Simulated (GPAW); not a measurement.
Several settings converged on a (001) slab of Zn (cut from a parent of space group no. 194; 4 atoms in the cell)

```yaml
crystal:
  lattice:
    - [2.67330, 0.00000, 0.00000]
    - [-1.33665, 2.31515, 0.00000]
    - [0.00000, 0.00000, 21.46212]
  atoms:
    - { symbol: Zn, position: [0.66667, 0.33333, 0.44205] }
    - { symbol: Zn, position: [0.33333, 0.66667, 0.32616] }
    - { symbol: Zn, position: [0.66667, 0.33333, 0.67384] }
    - { symbol: Zn, position: [0.33333, 0.66667, 0.55795] }
```

Base method: PBE, GPAW PAW datasets PBE (gpaw-data 1.0.1) (plane waves; GPAW).

Base settings: mode = pw; ecut = 800 eV; xc = PBE; kpts = 7 7 1; mesh shift (steps) = 0 0 0; occupations.name = methfessel-paxton; occupations.width = 0.1 eV; occupations.order = 0; nbands = -12; convergence.density = 1e-05 e/electron.

The count of work is k-points × plane waves × bands × iterations; it is no time. 

**The vacuum**

All steps have a single k-point along the surface normal. At the smallest vacuums the slabs couple across the gap, and this mesh is too coarse for that, so those rows mix the slabs' attraction with a mesh error and don't give a binding curve.

The mesh stays at the base's, so the ladder's end is converged at best in this setting alone.

Only quantities that move along the ladder and can be compared are tabulated.

```tsv
vacuum between outermost atoms (Å)	free energy less the last step's (meV/atom)	largest difference of a force vector from the last step's (eV/Å)	count of work / last
3.0	-12.61	0.316	0.33
4.0	-14.34	0.055	0.29
5.0	-9.63	0.039	0.30
6.0	-4.74	0.019	0.34
7.0	-1.95	0.009	0.37
8.0	-0.71	0.004	0.39
10.0	-0.08	0.003	0.42
12.0	-0.01	0.001	0.52
14.0	0.00	0.001	0.55
17.0	0.00	0.002	0.69
20.0	0.00	0.001	0.73
25.0	0.00	0.002	1.1
30.0	0.00	0.000	1.0
```

Smallest vacuum between outermost atoms (Å) that holds the free energy within 1 meV/atom of the last step, with all finer ones: 8.0, at 0.39 of the last step's count of work; the step before is off by 1.9 meV/atom.

Smallest vacuum between outermost atoms (Å) that holds the forces within 0.01 eV/Å of the last step, with all finer ones: 7.0, at 0.37 of the last step's count of work; the step before is off by 0.019 eV/Å.

**The k-point mesh**

Only quantities that move along the ladder and can be compared are tabulated.

```csv
kpts,free energy less the last step's (meV/atom),largest difference of a force vector from the last step's (eV/Å),count of work / last
3 3 1,190.86,0.263,0.030
4 4 1,-23.67,0.355,0.036
5 5 1,62.09,0.097,0.048
6 6 1,36.57,0.194,0.064
7 7 1,-15.12,0.221,0.069
8 8 1,23.07,0.252,0.082
9 9 1,-9.02,0.089,0.12
10 10 1,-4.56,0.164,0.14
12 12 1,-0.87,0.074,0.18
14 14 1,8.56,0.045,0.26
16 16 1,1.88,0.106,0.39
19 19 1,-1.80,0.030,0.38
23 23 1,1.63,0.039,0.53
31 31 1,0.00,0.000,1.0
```

Coarsest kpts that holds the free energy within 5 meV/atom of the last step, with all finer ones: 16 16 1, at 0.39 of the last step's count of work; the step before is off by 8.6 meV/atom.

Coarsest kpts that holds the forces within 0.02 eV/Å: not settled: the last two steps still differ by 0.039 eV/Å, over half the tolerance, so the ladder does not show it.

**The plane-wave cutoff**

The mesh stays at the base's, so the ladder's end is converged at best in this setting alone.

Only quantities that move along the ladder and can be compared are tabulated.

| ecut | free energy less the last step's (meV/atom) | count of work / last |
|---|---|---|
| 400 eV | 40.87 | 0.13 |
| 480 eV | 6.62 | 0.15 |
| 560 eV | 0.93 | 0.22 |
| 680 eV | 0.15 | 0.31 |
| 800 eV | 0.11 | 0.35 |
| 960 eV | 0.06 | 0.47 |
| 1200 eV | 0.03 | 0.65 |
| 1600 eV | 0.00 | 1.0 |

Coarsest ecut that holds the free energy within 0.5 meV/atom of the last step, with all finer ones: 680 eV, at 0.31 of the last step's count of work; the step before is off by 0.93 meV/atom.

On the base run: the starting cell has typed, rounded lattice constants, without a prior relaxation at this level. The slab is cut from that crystal, and its faces are unrelaxed. Its lattice was rescaled by up to half a per cent. Without a gap this mesh is coarse (it stands for a supercell whose shortest in-plane vector is 19 Å).
